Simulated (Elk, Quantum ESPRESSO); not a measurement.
**Equation of state of bcc Mo (space group 229): energy against volume (Elk, PBE)**

```
Mo
1.0
   -1.54699     1.54699     1.54699
    1.54699    -1.54699     1.54699
    1.54699     1.54699    -1.54699
Mo
1
Direct
  0.00000   0.00000   0.00000
```

Computed with PBE, all-electron FP-LAPW, Elk's shipped species files, APW+lo basis with extra local orbitals (Elk). Settings: xctype = 20; rgkmax = 9.12; stype = 3; swidth = 0.00183747 Ha; ngridk = 26 26 26; gmaxvr = 16 1/bohr; nxlo = 2; lorbcnd = true; rmtscf = 0.91; lmaxi = 3; sphere radii = {Mo: 2.366} bohr. The cell above is the first row's. The rows scale it uniformly. In all rows the k mesh is held. E is the free energy at the stated smearing, counted from the lowest row.

```
V (Å^3/atom)  E (meV/atom)
------------  ------------
14.809                   ?
15.131               28.50
15.453                8.34
15.775                0.00
16.097                2.47
16.419               14.63
16.741               35.41
17.063               63.94
17.385               99.55
```

Taking the third-order Birch-Murnaghan form, a cubic in V^(-2/3) for E over the 8 complete rows: With u = V^(-2/3) - 0.156, the rows have u = 0.007464, 0.005185, 0.002984, 0.000857, -0.001201, -0.003192, -0.005121, -0.006990. Least squares gives E = 6.381 - 5499.86·u + 1126800·u² + 983561·u³. Residuals (row less fit): -0.015, 0.046, -0.029, -0.026, 0.020, 0.025, -0.024, 0.005; standard error 0.037 (degrees of freedom: 4). Its minimum lies at u = 0.002433, so V0 = (0.158433)^(-3/2) = 15.86. There d²E/du² = 2268000 and d³E/du³ = 5901000, so B0 = (4/9) × 15.86^(-7/3) × 2268000 × 0.160218 = 256 GPa (the last factor turns the table's units into GPa), and B0' = 4 + (2/3) × 0.158433 × (5901000)/2268000 = 4.3.

**Question.** What does the fit predict for E at V = 14.809, and how far is the calculated value from it?

**Answer.** u = 0.009825, so E = 6.381 - 5499.86 × 0.009825 + 1126800 × 0.009825² + 983561 × 0.009825³ = 62.048 meV/atom. The calculation gives 61.80 meV/atom, 0.248 meV/atom below the prediction (0.2 % of the range of E in the table). The row lies outside the fitted rows, so this is an extrapolation. From the scatter of the fitted rows alone, a prediction at this place has a standard error of 0.108 meV/atom, so the miss is 2.3 times that.

Carrying the step between the two nearest rows on in a straight line would have given 48.66, off by 13.14; series whose last step already gives the withheld value aren't shown. The scan was laid around a cell of about the measured size, scaled by a guess for this functional. A plane-wave scan with the same functional (Quantum ESPRESSO, GBRV) gives V0 = 15.77 Å^3/atom and B0 = 260 GPa; a Birch-Murnaghan fit to all rows here lies 0.6 % from it in V0 and -2 % in B0; the two differ in basis, and may differ in potentials and mesh. Spin polarisation is off. Values depend on the basis (sphere radii, cutoffs, local orbitals), which need not be converged. Sphere radii are the same in all rows. Cutoffs and mesh are single choices, not tested for convergence of this quantity. Series with a scatter that would blur these digits, or in which a gap closes, are not shown. Nor are scans whose minimum lies at an end fitted in this form.
